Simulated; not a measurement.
Base system: NaI in the rock salt structure (space group Fm-3m, No. 225).

```
CELL_PARAMETERS angstrom
      0.00000     3.26405     3.26405
      3.26405     0.00000     3.26405
      3.26405     3.26405     0.00000
ATOMIC_POSITIONS crystal
  Na 0.00000 0.00000 0.00000
  I  0.50000 0.50000 0.50000
```

Cartesian axes are those of the cell as printed.

Method: PBE (plane waves to 420 eV, PAW, no spin-orbit coupling).

For the base:

The band gap is 3.58 eV and the valence-band top at Γ is 0.00, 0.00, 0.00 eV.

It is then changed as follows: a pure shear with ε_xy = ε_yx = 0.0029, atoms relaxed at fixed cell.

**Question.** What does the calculation give for the stress, band gap and valence-band top at Γ after the change?

**Answer.** The stress (xx, yy, zz, yz, xz, xy; compression positive) comes out as (0.01, 0.01, 0.01, 0.00, 0.00, -0.04) GPa; the band gap shrinks by 0.01 eV (3.58 eV → 3.57 eV); the valence-band top at Γ (three highest levels, from the VBM) becomes 0.00, -0.01, -0.02 eV (base: 0.00, 0.00, 0.00 eV).

With I present, leaving out spin-orbit coupling can change the band edges. The cells carry an imposed strain or load. No phonon test of stability was made.

The program is a first-principles code.
